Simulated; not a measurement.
A 96-atom cell of As on the Si site in alpha cristobalite, charge 0, off equilibrium (a step of a relaxation). Level of theory: PBE, PAW (plane waves to 420 eV). 2×2×2 shifted k-points, spin-polarised from a moment of 1 μB. The relaxation began from the geometry relaxed at the charge before, with small random moves.

```
96
Lattice="10.166 0.000 0.000 0.000 10.166 0.000 0.000 0.000 14.198" Properties=species:S:1:pos:R:3 pbc="T T T"
As     1.058     4.002     1.778
Si     1.531     1.466    -0.082
Si     3.615     3.520     3.650
Si     4.056     0.990     5.412
O      0.489     1.252     5.837
O      1.242     0.517     1.208
O      1.468     3.054     0.385
O      2.008     3.574     3.213
O      3.012     1.314     6.614
O      3.847     2.030     4.175
O      3.829     4.621     4.817
O      4.518     3.843     2.317
Si     1.020     4.058     8.877
Si     1.475     1.509     7.113
Si     3.573     3.606    10.636
Si     4.084     1.029    12.336
O      0.458     1.253    12.925
O      1.160     0.487     8.332
O      1.283     3.030     7.641
O      2.050     3.799    10.109
O      3.047     1.235    13.578
O      3.759     2.072    11.139
O      3.827     4.595    11.912
O      4.595     3.917     9.414
Si     1.045     9.187     1.785
Si     1.494     6.636     0.020
Si     3.572     8.680     3.572
Si     4.021     6.160     5.337
O      0.499     6.325     5.818
O      1.351     5.717     1.434
O      1.321     8.149     0.563
O      2.057     8.916     3.028
O      3.021     6.420     6.582
O      3.722     7.139     4.075
O      3.840     9.654     4.851
O      4.589     8.975     2.343
Si     1.037     9.123     8.871
Si     1.482     6.597     7.092
Si     3.628     8.641    10.587
Si     4.018     6.127    12.410
O      0.438     6.196    13.143
O      1.192     5.574     8.313
O      1.282     8.118     7.610
O      2.108     8.869    10.063
O      3.010     6.429    13.649
O      3.729     7.128    11.175
O      3.946     9.671    11.795
O      4.659     8.836     9.347
Si     6.058     4.033     1.773
Si     6.563     1.510    -0.016
Si     8.625     3.548     3.534
Si     9.128     1.055     5.335
O      5.576     1.139     5.953
O      6.271     0.486     1.211
O      6.333     3.026     0.534
O      7.094     3.771     3.002
O      8.119     1.358     6.574
O      8.859     2.075     4.091
O      9.024     4.628     4.640
O      9.528     3.752     2.140
Si     6.119     4.044     8.885
Si     6.611     1.460     7.167
Si     8.648     3.600    10.659
Si     9.089     1.056    12.415
O      5.592     1.245    12.902
O      6.411     0.424     8.403
O      6.383     2.979     7.685
O      7.127     3.794    10.133
O      8.107     1.358    13.680
O      8.822     2.065    11.174
O      8.915     4.586    11.928
O      9.673     3.886     9.430
Si     6.105     9.143     1.775
Si     6.527     6.577     0.019
Si     8.663     8.717     3.536
Si     9.153     6.153     5.256
O      5.552     6.333     5.837
O      6.206     5.565     1.253
O      6.346     8.100     0.551
O      7.145     8.893     2.997
O      8.101     6.306     6.474
O      8.874     7.187     4.034
O      8.935     9.706     4.799
O      9.679     9.041     2.297
Si     6.202     9.051     8.873
Si     6.606     6.553     7.059
Si     8.690     8.644    10.695
Si     9.088     6.090    12.494
O      5.538     6.312    12.949
O      6.330     5.547     8.293
O      6.508     8.086     7.605
O      7.164     8.741    10.143
O      8.058     6.375    13.713
O      8.937     7.142    11.280
O      8.909     9.692    11.912
O      9.701     8.917     9.457
```

Task: Which atoms (counted from 1) feel the largest forces, and how much energy is released by the end of this relaxation?

Result: 
| atom | Fx | Fy | Fz | size (eV/Å) |
|---|---|---|---|---|
| Si26 | 1.35 | -0.59 | 2.43 | 2.84 |
| O7 | 0.51 | -1.64 | -2.19 | 2.78 |
| O60 | -2.16 | -0.45 | 0.86 | 2.36 |
| O30 | 0.30 | 1.99 | -1.18 | 2.33 |
| O41 | -1.62 | -0.29 | -1.62 | 2.31 |
| Si51 | -0.03 | 0.80 | -1.88 | 2.04 |
Relaxation lowers the energy by 0.99 eV.
